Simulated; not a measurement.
Consider WSe2 in the 2H-MoS2 type structure (space group P6_3/mmc, No. 194; a = 3.300 Å, c = 13.147 Å; layered, stacked along the Cartesian z axis).

Method: DFT with r2SCAN+rVV10, PAW potentials and a 500 eV plane-wave cutoff, no spin-orbit coupling, earlier PAW set.

One change was made to it. Results:

| quantity | base | after |
|---|---|---|
| band gap | 1.12 eV | zero |
| lattice parameter a | 3.300 Å | 3.799 Å |
| c/a ratio | 3.985 | 3.464 |

Which of these changes matches the shifts?
A) W → Pt
B) Se → S
C) W → Te

C, W → Te. For comparison, the lattice parameter a in the other runs: Se → S gives 3.170 Å; W → Pt gives 3.591 Å.

Spin-orbit coupling, missing from the scalar runs, can matter with Te and W. Whether these cells are dynamically stable was not tested. As relaxed here, TeSe2 and PtSe2 are hypothetical phases, not in the database extracts checked. All final runs are without spin polarisation. PtSe2 kept the parent's space group on relaxing, but its cell changed shape markedly: a grew and c shrank. PtSe2 has a high density of states at the Fermi level and may be magnetic at this level. A zero or small gap of TeSe2 can be the functional's error rather than a property of the material.
